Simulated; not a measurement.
A stack in vacuum: Ir-slab (√7×√7) on hBN (3×3), twisted by 139.1° (the planes next to the gap being B/N below and Ir above; layers strained to one cell); the local minimum reached from a spacing of 2.1 Å, and another start can end elsewhere.

Method: PBE+D3(BJ) (plane waves to 420 eV, PAW). Spin–orbit coupling is left out. Its k-point mesh 5×5×1, Fermi–Dirac width 0.05 eV. A dipole correction is on.

Predict its spacing, binding and band alignment.


- gap between facing atomic planes: 3.23 Å
- step of the vacuum level across the stack (top less bottom): +0.94 eV
- in-plane strain of Ir-slab against the same thin slab relaxed alone: +6.0 %
- interaction energy of the frozen layers: -32.1 meV/Å²
- interaction energy without the D3 term at this geometry: +4.5 meV/Å²
- work functions of the lower and upper faces: 4.51 and 5.45 eV
- electron and hole barriers of hBN, by shifting the isolated sheet's edges rigidly with the potential inside it: 3.26 and 1.42 eV
- work function of the free Ir-slab face: 5.45 eV
- electron barrier by the Schottky–Mott rule, from the layers frozen as in the stack: 4.36 eV
